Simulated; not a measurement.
IrO2: response to strain

Take IrO$_{2}$ in the rutile structure (space group P4_2/mnm, No. 136; a = 4.529 Å, c = 3.180 Å) as the base. Axes: x, y, z lie along a, b, c of the conventional cell.

Strains are applied to the cell and any free atomic positions relax; under stress the whole cell relaxes.

The values are results of PBE, spin-orbit coupling left out, not measurements.

Candidates:
(a) strain tensor (xx, yy, zz, yz, xz, xy) = (−2.11, +1.34, −0.79, +1.43, −0.97, −1.24) %
(b) isotropic strain −5.60 %
(c) strain tensor (xx, yy, zz, yz, xz, xy) = (+2.82, +0.27, +0.83, −0.66, −0.12, +0.48) %
(d) uniaxial stress, 8 GPa compression along z

Notes on the quantities. energy relative to the base: free energy F.

Task: Order them by energy relative to the base, lowest first.

Result: (d) uniaxial stress, 8 GPa compression along z (+4.7 meV/atom), (a) strain tensor (xx, yy, zz, yz, xz, xy) = (−2.11, +1.34, −0.79, +1.43, −0.97, −1.24) % (+13 meV/atom), (c) strain tensor (xx, yy, zz, yz, xz, xy) = (+2.82, +0.27, +0.83, −0.66, −0.12, +0.48) % (+15 meV/atom), (b) isotropic strain −5.60 % (+0.328 eV/atom)

Without a gap, meshes like the base's 10×10×15 leave anisotropic stresses uncertain by several tenths of a GPa, and small strain energies with them. Stability under load was not tested beyond the relaxation. No Hubbard U is applied, and correlation can decide whether such a compound is a metal. The final runs are not spin-polarised.
